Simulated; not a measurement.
GaAs: response to strain

Consider GaAs in the zinc blende structure (space group F-43m, No. 216; a = 5.659 Å).

Strains are applied to the cell and any free atomic positions relax.

Method: PBEsol, no SOC.

| isotropic strain (%) | pressure (GPa) |
|---|---|
| -2.5 | 6.3 |
| -1.5 | 3.5 |
| -1 | 2.2 |
| -0.5 | 1.1 |
| 0 | 0.0 |
| 0.5 | ? |
| 1.5 | -2.8 |
| 2 | -3.5 |
| 2.5 | -4.3 |

Problem. Fit P = P₀ − Bδ + Cδ² with δ = (1 + ε)³ − 1 to the rows shown and predict the withheld row.

Solution. Least squares on the printed values gives P₀ = 0.0 GPa, B = 70.7 GPa, C = 207 GPa (largest residual 0.1 GPa); this predicts -1.0 GPa, and the run gives -1.0 GPa, in agreement.

The mesh was chosen for an insulator and is coarse for the gapless case. No phonon test of stability was made. The final runs are not spin-polarised.
